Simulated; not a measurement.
Start of a relaxation of (KF)6/(AgCl)6 rock salt (001) superlattice on KF:

```
CELL_PARAMETERS angstrom
      3.83252     0.00000     0.00000
      0.00000     3.83252     0.00000
      0.00000     0.00000    33.48900
ATOMIC_POSITIONS crystal
  K  0.00000 0.00000 0.00000
  F  0.50000 0.50000 0.00000
  K  0.50000 0.50000 0.08092
  F  0.00000 0.00000 0.08092
  K  0.00000 0.00000 0.16184
  F  0.50000 0.50000 0.16184
  K  0.50000 0.50000 0.24277
  F  0.00000 0.00000 0.24277
  K  0.00000 0.00000 0.32369
  F  0.50000 0.50000 0.32369
  K  0.50000 0.50000 0.40461
  F  0.00000 0.00000 0.40461
  Ag 0.00000 0.00000 0.48794
  Cl 0.50000 0.50000 0.48794
  Ag 0.50000 0.50000 0.57369
  Cl 0.00000 0.00000 0.57369
  Ag 0.00000 0.00000 0.65943
  Cl 0.50000 0.50000 0.65943
  Ag 0.50000 0.50000 0.74518
  Cl 0.00000 0.00000 0.74518
  Ag 0.00000 0.00000 0.83092
  Cl 0.50000 0.50000 0.83092
  Ag 0.50000 0.50000 0.91667
  Cl 0.00000 0.00000 0.91667
```

The numbers are results of PBE (plane waves to 420 eV, PAW), not measurements. No spin–orbit coupling. Its k-point mesh 6×6×1, Fermi–Dirac width 0.01 eV.

Held fixed: cell quantities a, b, angles; free forces relaxed under 0.02 eV/Å.

Task: What does it relax into, and how much energy is released?

Result: The energy falls by 0.212 eV, and the end has space group P4/nmm, which the start had and the run cannot lower.

```
CELL_PARAMETERS angstrom
      3.83252     0.00000     0.00000
      0.00000     3.83252     0.00000
      0.00000     0.00000    34.45488
ATOMIC_POSITIONS crystal
  K  0.00000 0.00000 0.00619
  F  0.50000 0.50000 0.00494
  K  0.50000 0.50000 0.08409
  F  0.00000 0.00000 0.08440
  K  0.00000 0.00000 0.16298
  F  0.50000 0.50000 0.16288
  K  0.50000 0.50000 0.24163
  F  0.00000 0.00000 0.24173
  K  0.00000 0.00000 0.32053
  F  0.50000 0.50000 0.32021
  K  0.50000 0.50000 0.39842
  F  0.00000 0.00000 0.39968
  Ag 0.00000 0.00000 0.48393
  Cl 0.50000 0.50000 0.48841
  Ag 0.50000 0.50000 0.57455
  Cl 0.00000 0.00000 0.57288
  Ag 0.00000 0.00000 0.65874
  Cl 0.50000 0.50000 0.65958
  Ag 0.50000 0.50000 0.74587
  Cl 0.00000 0.00000 0.74503
  Ag 0.00000 0.00000 0.83006
  Cl 0.50000 0.50000 0.83173
  Ag 0.50000 0.50000 0.92068
  Cl 0.00000 0.00000 0.91620
```
